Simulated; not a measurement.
We look at the reaction energy. Reaction: KFe2(CN)6 (F-43m) + Na (bcc) → NaFe2(CN)6 (F-43m) + K (bcc). The sign is products less reactants.

NaFe2(CN)6 (F-43m), 15 atoms in the cell; this is a structure built by hand that this text hasn't matched to a measured one; spin state with PBE: net moment 5.0 μB a cell, k-point mesh 6×6×6 on the run's own vectors.
```yaml
crystal:
  lattice:
    - [0.00000, 5.12630, 5.12630]
    - [5.12630, 0.00000, 5.12630]
    - [5.12630, 5.12630, 0.00000]
  atoms:
    - { symbol: Fe, position: [0.00000, 0.00000, 0.00000] }
    - { symbol: Fe, position: [0.50000, 0.50000, 0.50000] }
    - { symbol: C, position: [0.68322, 0.31678, 0.68322] }
    - { symbol: N, position: [0.79774, 0.20226, 0.79774] }
    - { symbol: C, position: [0.31678, 0.68322, 0.31678] }
    - { symbol: N, position: [0.20226, 0.79774, 0.20226] }
    - { symbol: C, position: [0.31678, 0.68322, 0.68322] }
    - { symbol: N, position: [0.20226, 0.79774, 0.79774] }
    - { symbol: C, position: [0.68322, 0.31678, 0.31678] }
    - { symbol: N, position: [0.79774, 0.20226, 0.20226] }
    - { symbol: C, position: [0.31678, 0.31678, 0.68322] }
    - { symbol: N, position: [0.20226, 0.20226, 0.79774] }
    - { symbol: C, position: [0.68322, 0.68322, 0.31678] }
    - { symbol: N, position: [0.79774, 0.79774, 0.20226] }
    - { symbol: Na, position: [0.75000, 0.75000, 0.75000] }
```

K (bcc, Im-3m), 1 atom in the cell, k-point mesh 16×16×16 on the run's own vectors. Conventional cell: a = 5.279 Å, b = 5.279 Å, c = 5.279 Å, α = 90.00°, β = 90.00°, γ = 90.00°.

KFe2(CN)6 (F-43m), 15 atoms in the cell; this is a structure built by hand that this text hasn't matched to a measured one; spin state with PBE: net moment 5.0 μB a cell, k-point mesh 6×6×6 on the run's own vectors.
```yaml
crystal:
  lattice:
    - [0.00000, 5.13172, 5.13172]
    - [5.13172, 0.00000, 5.13172]
    - [5.13172, 5.13172, 0.00000]
  atoms:
    - { symbol: Fe, position: [0.00000, 0.00000, 0.00000] }
    - { symbol: Fe, position: [0.50000, 0.50000, 0.50000] }
    - { symbol: C, position: [0.68324, 0.31676, 0.68324] }
    - { symbol: N, position: [0.79765, 0.20235, 0.79765] }
    - { symbol: C, position: [0.31676, 0.68324, 0.31676] }
    - { symbol: N, position: [0.20235, 0.79765, 0.20235] }
    - { symbol: C, position: [0.31676, 0.68324, 0.68324] }
    - { symbol: N, position: [0.20235, 0.79765, 0.79765] }
    - { symbol: C, position: [0.68324, 0.31676, 0.31676] }
    - { symbol: N, position: [0.79765, 0.20235, 0.20235] }
    - { symbol: C, position: [0.31676, 0.31676, 0.68324] }
    - { symbol: N, position: [0.20235, 0.20235, 0.79765] }
    - { symbol: C, position: [0.68324, 0.68324, 0.31676] }
    - { symbol: N, position: [0.79765, 0.79765, 0.20235] }
    - { symbol: K, position: [0.75000, 0.75000, 0.75000] }
```

Na (bcc, Im-3m), 1 atom in the cell, k-point mesh 20×20×20 on the run's own vectors. Conventional cell: a = b = c = 4.2081 Å, α = β = γ = 90.00°.

Computed with an electronic-structure code (plane waves, PAW), the program's default PAW set, cutoff 420 eV. The structures are at rest with PBE; other levels are single points on them. HSE06 runs on coarser k-point meshes, mended by the PBE difference between the two meshes. Some cells are metallic or hold partly filled levels, where a hybrid on a coarse mesh is less sure. Neutral cells; Fermi-Dirac smearing of at most 0.10 eV in the solids, energies taken to zero width. The lattices are those relaxed with PBE, so at other levels the solids can be strained, which adds to the spread. A dispersion term (D3(BJ), or D4 for r2SCAN) was computed beside these levels and is taken off wherever the name lacks it. Static lattices, no vibrational contributions. Na and K both sit at the centre of the cyanide cage, where the cubic symmetry holds them. Off-centre sites weren't tried; the smaller Na may well prefer one, which would lower the reaction energy. The d electrons get no Hubbard U. Spin states are those reached from the starting moments, not proven ground states. Where moments are parallel, another order may lie lower.

Problem. Predict the value from PBE.

Solution. 1.04 eV, for KFe2(CN)6 (F-43m) + Na (bcc) → NaFe2(CN)6 (F-43m) + K (bcc).

Problem. How does the value move with the functional?

Solution. 
| Method | value (eV) | less PBE |
|---|---|---|
| HSE06 | 1.04 | 0.00 |

The levels span only 0.00 eV, too little to tell them apart.

The program is a quantum-chemistry and plane-wave code.
